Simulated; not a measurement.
Effect of biaxial strain −3.04 %, plane normal [111], relaxed out of plane on MgO

The parent structure is MgO in the rock salt structure (space group Fm-3m, No. 225; a = 4.208 Å). Axes: x, y, z lie along the cube axes.

Perturbation: compressive biaxial strain of 3.04 % in the plane normal to [111], as in epitaxy on a mismatched substrate; the out-of-plane cell vector and the atoms relax.

Computed with r2SCAN (PAW; 500 eV plane waves; without spin-orbit coupling), earlier PAW set. Γ-centred 13×13×13 mesh, Fermi–Dirac width 0.05 eV.

* **Space group**: R-3m (No. 166) (base Fm-3m (No. 225))
* **Shortest interatomic distance**: 2.069 Å (base 2.104 Å)
* **Energy relative to the base (free energy F)**: +24 meV/atom
* **Pressure (mean of the normal stresses, compression positive)**: 9.57 GPa (base 0.00 GPa)
* **Band gap**: 6.07 eV (base 5.68 eV)
* **Gap character**: direct at Γ (base direct at Γ)
* **Electron mass (principal values)**: 0.36, 0.39, 0.39 mₑ (at Γ) (base 0.36 mₑ (at Γ))
* **Valence-band top at Γ (three highest levels, from the VBM)**: 0.00, 0.00, -0.34 eV (base 0.00, 0.00, 0.00 eV)
* **Out-of-plane strain**: +1.02 %
* **Ratio −ε⊥/ε∥**: 0.33

Masses are band curvatures over ±0.01 Å⁻¹ around the edge. One number stands for values within 4 % of each other. Stability against distortions was not tested. k-point labels follow each cell's own Brillouin zone.
